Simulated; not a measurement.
Take SnSe in the GeS type structure (space group Pnma, No. 62; layered, stacked along the Cartesian x axis) as the base.

```xyz
8
Lattice="11.5344 0.0000 0.0000 0.0000 4.1208 0.0000 0.0000 0.0000 4.5784" Properties=species:S:1:pos:R:3 pbc="T T T"
Sn     1.3607     1.0302     0.5335
Sn     4.4065     3.0906     2.8226
Sn    10.1737     3.0906     4.0449
Sn     7.1279     1.0302     1.7557
Se     9.8448     1.0302     2.2222
Se     7.4567     3.0906     4.5114
Se     1.6895     3.0906     2.3561
Se     4.0776     1.0302     0.0670
```

Cartesian axes are those of the cell as printed.

Method: Kohn–Sham DFT with the r2SCAN+rVV10 functional, run with PAW and 500 eV plane waves, no SOC, earlier PAW set.

Strains are applied to the cell and any free atomic positions relax; under biaxial strain the out-of-plane vector relaxes too.

One change was made to it. Results:

```tsv
quantity	base	after
band gap	0.89 eV	0.94 eV
smallest direct gap	1.18 eV	1.16 eV
```

Q: Which of these changes matches the shifts?
A) biaxial strain +4.24 %, plane normal [001], relaxed out of plane
B) uniaxial strain ε_zz = −5.07 %
C) biaxial strain +1.05 %, plane normal [001], relaxed out of plane

A: C, biaxial strain +1.05 %, plane normal [001], relaxed out of plane. For comparison, the band gap in the other runs: uniaxial strain ε_zz = −5.07 % gives 0.48 eV; biaxial strain +4.24 %, plane normal [001], relaxed out of plane gives 0.88 eV.

Whether these cells are dynamically stable was not tested.
